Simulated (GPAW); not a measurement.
## Short convergence ladders for ZrC (I4mm, 2 atoms in the cell)

```
CELL_PARAMETERS angstrom
      0.00000     2.35705     2.35705
      2.35705     0.00000     2.35705
      2.35705     2.35705     0.00000
ATOMIC_POSITIONS crystal
  Zr 0.01061 0.01061 0.98939
  C  0.50000 0.50000 0.50000
```

Base method: PBE, GPAW PAW datasets PBE (gpaw-data 1.0.1) (plane waves; GPAW).

Base settings: mode = pw; ecut = 900 eV; xc = PBE; kpts = 6 6 6; mesh shift (steps) = 0 0 0; occupations.name = fermi-dirac; occupations.width = 0.1 eV; nbands = -10; symmetry.symmorphic = false; symmetry.tolerance = 0.0005.

The count of work is k-points × plane waves × bands × iterations; it is no time. Core times come from one kind of shared machine, to one figure; runs under 30 s give none.

**Shifted k-point meshes**

In this ladder: kpts_shift = 0.5 0.5 0.5.

Only quantities that move along the ladder and can be compared are tabulated.

```tsv
kpts	free energy less the last step's (meV/atom)	largest difference of a force vector from the last step's (eV/Å)	count of work / last	core time / last (rough)
2 2 2	-65.03	0.205	0.0068	–
4 4 4	16.28	0.019	0.050	–
6 6 6	4.23	0.027	0.17	0.1
8 8 8	0.59	0.000	0.39	0.4
11 11 11	0.00	0.000	1.0	1
```

Coarsest kpts that holds the free energy within 5 meV/atom of the last step, with all finer ones: 6 6 6, at 0.17 of the last step's count of work and about 0.1 of the last step's time; the step before is off by 16 meV/atom.

Coarsest kpts that holds the forces within 0.01 eV/Å of the last step, with all finer ones: 8 8 8, at 0.39 of the last step's count of work and about 0.4 of the last step's time; the step before is off by 0.027 eV/Å.

**The k-point mesh at a smearing width of 0.05 eV**

In this ladder: occupations.width = 0.05 eV.

The second cell is the first with its lattice scaled by 0.98.

Only quantities that move along the ladder and can be compared are tabulated.

| kpts | free energy less the last step's (meV/atom) | energy of the compressed cell less the first (meV/atom) | largest difference of a force vector from the last step's (eV/Å) | count of work / last | core time / last (rough) |
|---|---|---|---|---|---|
| 4 4 4 | 23.45 | 23.66 | 0.061 | 0.035 | – |
| 6 6 6 | 4.01 | 27.86 | 0.041 | 0.074 | – |
| 9 9 9 | 1.17 | 27.31 | 0.011 | 0.20 | 0.2 |
| 13 13 13 | -0.17 | 27.65 | 0.005 | 0.52 | 0.5 |
| 16 16 16 | 0.00 | 27.52 | 0.000 | 1.0 | 1 |

Coarsest kpts that holds the energy of the compressed cell less the first within 2 meV/atom of the last step, with all finer ones: 6 6 6, at 0.074 of the last step's count of work; the step before is off by 3.9 meV/atom.

Coarsest kpts that holds the free energy within 2 meV/atom of the last step, with all finer ones: 9 9 9, at 0.20 of the last step's count of work and about 0.2 of the last step's time; the step before is off by 4.0 meV/atom.

The energy difference between the two cells stays within 1 meV/atom of the last step's from 6 6 6 on, the total only from 13 13 13 on: much of the error is common to both cells and cancels.

**The mesh under tetrahedron occupations**

In this ladder: occupations.name = improved-tetrahedron-method; occupations.width = default.

Only quantities that move along the ladder and can be compared are tabulated.

| kpts | free energy less the last step's (meV/atom) | largest difference of a force vector from the last step's (eV/Å) | count of work / last | core time / last (rough) |
|---|---|---|---|---|
| 5 5 5 | 27.36 | 0.405 | 0.016 | – |
| 6 6 6 | 11.29 | 0.206 | 0.027 | – |
| 8 8 8 | 3.35 | 0.084 | 0.063 | 0.06 |
| 12 12 12 | 0.35 | 0.033 | 0.17 | 0.2 |
| 18 18 18 | 0.15 | 0.008 | 0.63 | 0.7 |
| 23 23 23 | 0.00 | 0.000 | 1.0 | 1 |

Coarsest kpts that holds the free energy within 2 meV/atom of the last step, with all finer ones: 12 12 12, at 0.17 of the last step's count of work and about 0.2 of the last step's time; the step before is off by 3.3 meV/atom.

Coarsest kpts that holds the forces within 0.02 eV/Å of the last step, with all finer ones: 18 18 18; the step before is off by 0.033 eV/Å.

On the base run: the starting cell has typed, rounded lattice constants, without a prior relaxation at this level. Its lattice was rescaled by up to half a per cent. One atom was moved a little off its site on purpose.
